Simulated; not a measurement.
# Unnamed-code run on Ni3Se2 (R32, 5 atoms in the cell): self-consistent single point

Method of the run: LDA (PW92), PAW files made with PBE (plane waves; the unnamed code).

The input file:

Unnamed-code input:
```yaml
# Ni3Se2
crystal:
  lattice:
    - [2.938610, 1.696607, 2.355428]
    - [-2.938610, 1.696607, 2.355428]
    - [0.000000, -3.393215, 2.355428]
  atoms:
    - { symbol: Ni, position_ang: [-1.488318, 1.696607, 2.355428] }
    - { symbol: Ni, position_ang: [-0.725146, -2.137225, 2.355428] }
    - { symbol: Ni, position_ang: [2.213464, 0.440617, 2.355428] }
    - { symbol: Se, position_ang: [-0.000000, -0.000000, 1.822253] }
    - { symbol: Se, position_ang: [0.000000, -0.000001, 5.244031] }
kpoints:
  mp_grid: { grid: [7, 7, 7] }
hamiltonian:
  xc: lda
  pseudopotentials: { paw: { folder: ./paw }, kind: paw }
scf:
  occupations: { method: gaussian, width: 0.1 }
output:
  forces: true
  eigenvalues: true
  stress: true
```

Output, abridged:

```
WARN basis.ecutwfc = 420 eV, the default
WARN dft: RAYON_NUM_THREADS=1 ignored (pool sized by the plan → 1); use --threads N
Pseudopotentials: kind: paw
Pseudopotential: Ni, paw, valence charge 18
Pseudopotential: Se, paw, valence charge 16
Crystal: 5 atoms, lattice volume = 70.460 Å³
Basis set: ecut = 420 eV, 1363 PW (Γ)
Bands: 52, of which v1, the nominal top of the filled ones, is band 43 counted from 1 (42 counted from 0)
Symmetry: 6 space group operations
Space group: R32 (ITA 155), of the structure as read, at distance tolerance 4.1e-5 Å
k-points: 44 of 343 (time reversal used)
PAW frozen core: Ni, regenerated for the run's functional, and the local potential with it
PAW frozen core: Se, regenerated for the run's functional, and the local potential with it
Initial density: superposition of atomic densities (chi_scale 0.1, normalization cell, long waves kept (reshape's long-wave potential 0.00 eV rms))
Initial wavefunctions: pseudopotential atomic-orbital guess
Eigensolver: davidson
Functional: x = slater, c = lda
SCF iter   1: F=—  HF=-28099.748192 eV  |F-HF|=—  |Δ(HF+E_count)|=         —  Δρ=3.12e-1  dr2=6.35e1  ethr=3.10e-3  ⟨swp⟩=5.3  Hψ=7517  notcnv=0  defer=17
all-band conjugate gradients solve this SCF's bands
preconditioner: auto → Kerker (q_TF=auto, 2.820 Å⁻¹)
SCF iter   2: F=—  HF=-28093.858217 eV  |F-HF|=—  |Δ(HF+E_count)|=    5.89e0  Δρ=2.54e-1  dr2=1.90e1  ethr=3.10e-3  ⟨swp⟩=4.0  Hψ=5860  notcnv=0  defer=141
SCF iter   3: F=—  HF=-28089.379117 eV  |F-HF|=—  |Δ(HF+E_count)|=    4.48e0  Δρ=5.12e-2  dr2=3.84e0  ethr=3.10e-3  ⟨swp⟩=3.8  Hψ=5097  notcnv=0  defer=136
SCF iter   4: F=—  HF=-28088.343877 eV  |F-HF|=—  |Δ(HF+E_count)|=    1.04e0  Δρ=3.36e-2  dr2=4.14e-1  ethr=3.10e-3  ⟨swp⟩=3.0  Hψ=3895  notcnv=0  defer=133
SCF iter   5: F=—  HF=-28088.387294 eV  |F-HF|=—  |Δ(HF+E_count)|=   4.34e-2  Δρ=1.79e-2  dr2=2.10e-1  ethr=4.81e-4  ⟨swp⟩=2.1  Hψ=4144  notcnv=0  defer=129
SCF iter   6: F=—  HF=-28088.334843 eV  |F-HF|=—  |Δ(HF+E_count)|=   5.25e-2  Δρ=1.29e-2  dr2=1.07e-1  ethr=2.44e-4  ⟨swp⟩=2.0  Hψ=3921  notcnv=0  defer=129
SCF iter   7: F=—  HF=-28088.318452 eV  |F-HF|=—  |Δ(HF+E_count)|=   1.64e-2  Δρ=2.56e-3  dr2=5.85e-3  ethr=1.24e-4  ⟨swp⟩=2.0  Hψ=2552  notcnv=0  defer=129
SCF iter   8: F=—  HF=-28088.317167 eV  |F-HF|=—  |Δ(HF+E_count)|=   1.28e-3  Δρ=7.06e-4  dr2=4.47e-4  ethr=6.81e-6  ⟨swp⟩=2.0  Hψ=3300  notcnv=0  defer=129
SCF iter   9: F=—  HF=-28088.317024 eV  |F-HF|=—  |Δ(HF+E_count)|=   1.43e-4  Δρ=2.91e-4  dr2=6.64e-5  ethr=5.20e-7  ⟨swp⟩=2.0  Hψ=3358  notcnv=0  defer=129
SCF iter  10: F=—  HF=-28088.317012 eV  |F-HF|=—  |Δ(HF+E_count)|=   1.22e-5  Δρ=4.91e-5  dr2=1.35e-6  ethr=7.72e-8  ⟨swp⟩=2.0  Hψ=3032  notcnv=0  defer=129
SCF iter  11: F=—  HF=-28088.317012 eV  |F-HF|=—  |Δ(HF+E_count)|=   1.21e-7  Δρ=3.38e-5  dr2=5.35e-7  ethr=1.57e-9  ⟨swp⟩=2.3  Hψ=3932  notcnv=0  defer=129
SCF iter  12: F=-28088.317012 eV  HF=-28088.317012 eV  |F-HF|=4.14e-8  |Δ(HF+E_count)|=   5.44e-8  Δρ=8.46e-6  dr2=3.41e-8  ethr=1.16e-10  ⟨swp⟩=10.2  Hψ=12739  notcnv=0
SCF 1 converged in 12 iterations: F = -28088.317012 eV  dr2 = 3.41e-8
SCF converged after 12 iterations
Free energy (F): -28088.317012 eV
Harris-Foulkes:  -28088.317012 eV  (|F-HF|=4.14e-8)
Internal energy: -28088.308351 eV  (E = F + TS)
E sigma→0 (E₀):  -28088.312681 eV
Entropy (-TS):   -0.008661 eV (-1.732 meV/atom)
Fermi energy:    14.569896 eV
--- Per-component energies (eV) ---
  E_band       = -1652.336089
  E_kinetic    = 1256.607963
  E_local      = -14769.211569  (includes V_loc(G=0)·N_el)
  E_nonlocal   = -1030.815893
  E_hartree    = 7857.681911
  E_xc         = -509.714751
  E_vxc        = -622.553582  (∫ρ·V_xc dr)
  E_paw        = -8871.721801  (= ΣΔE_a)
  E_vpaw       = -2201.753176  (= ΣTr[D̂ρ^β])
  E_aug_tail   = 0.001720  (compensation charges beyond the density's cutoff)
  E_ewald      = -12026.873015
  E_core_change = 5.737083  (= ΣΔE_core)
  E_smearing   = -0.008661  (= −TS)
  E_closure    = 0.000000  (closes the sum)
  Σ components = -28088.317012   (vs F -28088.317012, Δ=0.00e0)
--- Forces (eV/Å), atoms counted from 1 ---
  atom   1  Ni     0.12050896     0.00000000     0.00000000
  atom   2  Ni    -0.06025448     0.10436382     0.00000001
  atom   3  Ni    -0.06025448    -0.10436382    -0.00000001
  atom   4  Se    -0.00000000    -0.00000001     0.19538312
  atom   5  Se    -0.00000000     0.00000001    -0.19538312
  max |Σ_I F_I| component: 3.93e-17 eV/Å
--- Stress (GPa, compression-positive) ---
        0.177100       0.000000       0.000000
        0.000000       0.177100      -0.000000
        0.000000      -0.000000       0.634988
  P = ⅓ Tr σ = 0.3297 GPa (3.297 kbar)
  The stress holds the Pulay correction. Without it, at fixed plane waves, as pw.x and ABINIT print it: P = 0.2588 GPa
--- Band table (eV; the first three rows and the last of 44) ---
  k-point 0: bands = ["-87.9105", "-87.8938", "-87.8938", "-48.8932", "-48.8932", "-48.8776", "-48.8188", "-48.8032", "-48.8032", "-48.5743", "-48.5743", "-48.5487", "-34.3743", "-34.3725", "-34.3705", "-34.3705", "-34.3699", "-34.3699", "-34.3603", [...]
  k-point 1: bands = ["-87.9100", "-87.8954", "-87.8926", "-48.9032", "-48.8824", "-48.8764", "-48.8206", "-48.8045", "-48.8024", "-48.5747", "-48.5734", "-48.5489", "-34.3743", "-34.3726", "-34.3705", "-34.3704", "-34.3699", "-34.3699", "-34.3603", [...]
  k-point 2: bands = ["-87.9088", "-87.8974", "-87.8919", "-48.9103", "-48.8800", "-48.8657", "-48.8267", "-48.8050", "-48.8026", "-48.5749", "-48.5722", "-48.5494", "-34.3742", "-34.3729", "-34.3704", "-34.3703", "-34.3700", "-34.3699", "-34.3603", [...]
  k-point 43: bands = ["-87.9016", "-87.8991", "-87.8973", "-48.9186", "-48.8736", "-48.8477", "-48.8345", "-48.8104", "-48.8096", "-48.5705", "-48.5699", "-48.5529", "-34.3742", "-34.3738", "-34.3702", "-34.3701", "-34.3699", "-34.3699", [...]
```

The run converged in 12 iterations.

The starting cell comes from a database of computed structures (which also holds hypothetical and non-ambient phases and stackings), without a prior relaxation at this level. Its lattice was rescaled by a random factor within 2.5 % of one. Spin polarisation is off, so a magnetic state, if there is one, cannot be reached. The unnamed code's pressure includes its estimate of the finite-basis (Pulay) stress.
